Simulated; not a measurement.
For SiGe (model structure, started from the WC type, P-6m2, No. 187, 2 atoms in the cell), PBEsol (PAW) gives:

| Property | Result |
|---|---|
| lattice constant a | 3.530 Å |
| lattice parameter c | 3.265 Å |
| formation enthalpy | 0.344 eV/atom |

Problem. What does r²SCAN (PAW) give for the same quantities?

Solution. 
- lattice constant a: 3.626 Å (increases by 2.7 %)
- lattice parameter c: 3.176 Å (decreases by 2.7 %)
- formation enthalpy: 0.559 eV/atom (increases by 0.215 eV/atom)

Changes are worked out from the printed values.

Unless a cell is named, each level is at its own relaxed cell (PBEsol 17.61, r²SCAN 18.09 Å³/atom).

The program's density-functional and Hartree–Fock values are scalar-relativistic unless marked +SOC, with PAW data made under PBE.

A model structure was made by putting elements into a prototype or built by hand; it is no filed structure, need not be a known phase, and can be a saddle point held by its symmetry.
